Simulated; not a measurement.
**InSb with two functionals, pressure 10 GPa**

Take InSb in the zinc blende structure (space group F-43m, No. 216; a = 6.635 Å) as the base.

(Cell as relaxed with PBE.)

Levels (PAW, earlier PAW set): PBE (420 eV, no SOC); r2SCAN (500 eV, scalar-relativistic without spin-orbit coupling).

Each level relaxes its own structure.

```csv
base,PBE,r2SCAN
volume per atom,36.51 Å³,35.24 Å³
lattice parameter a,6.635 Å,6.557 Å
band gap,zero,zero
```

The change: cell and atoms relaxed at a pressure of 10 GPa.

```json
[
 {"quantity": "valley order (the lowest conduction-band minima on the path, energy above the VBM, named in the base's zone)", "PBE": "Γ 0.43 eV; L along ⟨111⟩ 0.74 eV; a point along ⟨100⟩, about 0.8 Å⁻¹ from Γ 1.06 eV", "r2SCAN": "___"},
 {"quantity": "electron mass", "PBE": "0.027 mₑ (at Γ)", "r2SCAN": "___"},
 {"quantity": "lattice parameter a", "PBE": "6.254 Å", "r2SCAN": "___"}
]
```

Q: Given the PBE results, estimate those of r2SCAN.

A: 
- valley order (the lowest conduction-band minima on the path, energy above the VBM, named in the base's zone), r2SCAN: Γ 1.01 eV; L along ⟨111⟩ 1.10 eV; a point along ⟨100⟩, about 0.8 Å⁻¹ from Γ 1.26 eV
- electron mass, r2SCAN: 0.054 mₑ (at Γ)
- lattice parameter a, r2SCAN: 6.221 Å

Both order the valleys alike; PBE's lattice parameter a lies 0.033 Å above r2SCAN's (0.5 %). Neither level is exact; r2SCAN is the comparison here, not a measurement.

Spin-orbit coupling, missing from the scalar runs, can matter with Sb. Load acts through the strain it causes; cell and atoms are relaxed under it. Effective masses come from finite differences of ±0.01 Å⁻¹. Stability against distortions was not tested. Tetrahedral semiconductors of this kind turn to denser phases somewhere between about 1 and 50 GPa; those were not computed. Real InSb leaves zinc blende for a denser, metallic phase well below 10 GPa, so the compressed cell here is hypothetical. All final runs are without spin polarisation. Gaps under 0.05 eV, about the width of the smearing, are given as zero. The zero or small gap of InSb can change with the level of theory.
